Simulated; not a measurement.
The reference is PbTe in the rock salt structure (space group Fm-3m, No. 225).

```
PbTe
1.0
    0.00000     3.22104     3.22104
    3.22104     0.00000     3.22104
    3.22104     3.22104     0.00000
Te Pb
1 1
Cartesian
  3.22104   3.22104   3.22104
  0.00000   0.00000   0.00000
```

Cartesian axes are those of the cell as printed.

Computed with an electronic-structure code, PBEsol, PAW, cutoff 420 eV, no spin-orbit coupling.

Before the change:

```
Item                  Result
-------------------  -------
Smallest direct gap  0.65 eV
```

The change: biaxial strain +2.08 %, plane normal [111], relaxed out of plane (Cartesian); in-plane vectors clamped, the third vector and the atoms free.

### Question
What does the calculation give for the smallest direct gap, out-of-plane strain and in-plane stress after the change?

### Answer
The smallest direct gap hardly moves (0.65 eV against 0.64 eV); the out-of-plane strain is -2.24 %; the mean in-plane stress (compression positive) is -1.2 GPa.

Spin-orbit coupling, missing from the scalar runs, can matter with Pb and Te. Gaps are read on the SCF mesh and a high-symmetry path. Whether these cells are dynamically stable was not tested.
